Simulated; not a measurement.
# Lattice thermal conductivity of zinc blende ZnSe

Method: a three-phonon Boltzmann calculation with natural isotopes; PBEsol density-functional theory (plane waves, PAW); third-order constants from a 54-atom supercell out to 5.2 Å, harmonic mesh 6×6×6, k mesh 6×6×6, scattering mesh 15×15×15. Dynamical quadrupoles are not included in the interpolation of the phonons between the solved wave vectors. Unless called populations, κ holds the coherence term between modes besides the Boltzmann populations.

```
T (K)  κ (W/m/K)  κ, relaxation time  coherences (mean)
-----  ---------  ------------------  -----------------
100           73                  71              0.016
150           44                  43              0.027
200           32                  31              0.036
250           26                  25              0.042
300           22                  21              0.048
400           16                  16              0.056
500           13                  12              0.063
600           11                  10              0.069
800          8.3                 7.9              0.079
1000         6.7                 6.4              0.089
```

- highest phonon frequency: 7.4 THz
- exponent n of κ ∝ T⁻ⁿ above 300 K: 0.97

Computed at 300 K against measurement: lattice thermal conductivity 21.5 computed, 19 measured W/(m K) (+13 %; Cormac Toher, Corey Oses, Jose J. Plata et al., Physical Review Materials (2017), arXiv:1611.05714).  

Supercell, cutoff and meshes were set by a common rule and not converged for this crystal in particular.

Whether this phase is the stable one at each condition was not tested.

The PAW data sets were generated under PBE; their frozen cores and local potentials were regenerated for PBEsol.

The program is a code for electronic structure.
